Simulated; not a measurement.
**Band edges of zincblende AlSb (F-43m) under hydrostatic pressure**

Cell and atoms are relaxed with r2SCAN to each stress (compression positive); bands and masses by r2SCAN with spin-orbit coupling, rigid bands (plane waves, PAW).

```cif
data_Al4Sb4
_chemical_formula_sum 'Al4 Sb4'
_space_group_name_H-M_alt 'F-43m'
_space_group_IT_number 216
_space_group_name_Hall 'F -4 2 3'
_cell_length_a 6.17736
_cell_length_b 6.17736
_cell_length_c 6.17736
_cell_angle_alpha 90.000
_cell_angle_beta 90.000
_cell_angle_gamma 90.000
loop_
_atom_site_label
_atom_site_type_symbol
_atom_site_symmetry_multiplicity
_atom_site_Wyckoff_symbol
_atom_site_fract_x
_atom_site_fract_y
_atom_site_fract_z
_atom_site_occupancy
Al1 Al 4 a 0.00000 0.00000 0.00000 1
Sb1 Sb 4 c 0.25000 0.25000 0.25000 1
```
(The calculation used a cell of 2 atoms; values per cell refer to that cell.)

```
stress (GPa)  ln(V/V₀) (%)  gap (eV)  mean mₑ*
------------  ------------  --------  --------
-2.00                 3.90     1.347      0.31
0                        0     1.298      0.35
2.00                 -3.33     1.248      0.36
5.00                 -7.61     1.177      0.35
10.00               -13.44     1.056      0.34
```

 Masses are conductivity masses at 300 K in electron masses, harmonic means over x, y and z.

Task: Estimate the bulk modulus from the two loads next to zero.

Result: B ≈ −Δp/Δln V = 4.00 GPa/7.23 % = 55 GPa (r2SCAN), a mean over this interval.

Task: How fast does the gap move on either side of zero load?

Result: Under tension, (1.347 − 1.298) eV over -2.00 GPa = -24 meV/GPa, or about 1.3 eV per unit ln V; under compression, (1.248 − 1.298) eV over 2.00 GPa = -25 meV/GPa, or about 1.5 eV per unit ln V. The two slopes part by 1 meV/GPa; gaps are resolved to about 0.01 eV, which allows 10 meV/GPa, so these rows don't tell them apart.

Masses are those of dilute carriers in rigid bands with one relaxation time, without polarons. Third decimals of gaps are kept for the arithmetic. Every relaxation keeps the zincblende phase (space group F-43m under this load), so a transition, a distortion that breaks the symmetry or fracture can't show.
